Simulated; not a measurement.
Take AgCl in the rock salt structure (space group Fm-3m, No. 225; a = 5.611 Å) as the base.

(Cell as relaxed with PBE.)

Levels (PAW): PBE (420 eV, no spin-orbit coupling); r2SCAN (500 eV, scalar-relativistic without spin-orbit coupling).

Each level relaxes its own structure.

| base | PBE | r2SCAN |
|---|---|---|
| volume per atom | 22.09 Å³ | 21.31 Å³ |
| lattice parameter a | 5.611 Å | 5.545 Å |
| band gap | 0.92 eV | 1.48 eV |

One thing is altered: cell and atoms relaxed at a pressure of 60 GPa.

```json
[
 {"quantity": "smallest direct gap", "PBE": "2.63 eV", "r2SCAN": "3.16 eV"},
 {"quantity": "band gap", "PBE": "1.31 eV", "r2SCAN": "1.93 eV"},
 {"quantity": "volume per atom", "PBE": "14.14 Å³", "r2SCAN": "14.12 Å³"}
]
```

PBE's smallest direct gap lies 0.53 eV below r2SCAN's; PBE's band gap lies 0.62 eV below r2SCAN's; PBE's volume per atom lies 0.027 Å³ above r2SCAN's (0.2 %). Neither level is exact; r2SCAN is the comparison here, not a measurement.

Load acts through the strain it causes; cell and atoms are relaxed under it. Whether these cells are dynamically stable was not tested. No other phases were tried under pressure.
